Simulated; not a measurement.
**Response to strain in Pd**

The reference is Pd in the fcc (Cu type) structure (space group Fm-3m, No. 225; a = 3.9455 Å; relaxed with 0.1 eV smearing). Axes: x, y, z lie along the cube axes.

Strains are applied to the cell and any free atomic positions relax; under biaxial strain the out-of-plane vector relaxes too.

Computed with an electronic-structure code, PBE, PAW, cutoff 420 eV, scalar-relativistic without spin-orbit coupling.

Candidates:
(a) biaxial strain +2.00 %, plane normal [001], relaxed out of plane
(b) biaxial strain +2.50 %, plane normal [001], relaxed out of plane
(c) biaxial strain −2.50 %, plane normal [001], relaxed out of plane
(d) biaxial strain +1.00 %, plane normal [001], relaxed out of plane

**Question.** Order them by out-of-plane strain, lowest first.

**Answer.** (b) biaxial strain +2.50 %, plane normal [001], relaxed out of plane (-3.73 %), (a) biaxial strain +2.00 %, plane normal [001], relaxed out of plane (-2.97 %), (d) biaxial strain +1.00 %, plane normal [001], relaxed out of plane (-1.48 %), (c) biaxial strain −2.50 %, plane normal [001], relaxed out of plane (+3.65 %)

No phonon test of stability was made. All final runs are without spin polarisation.
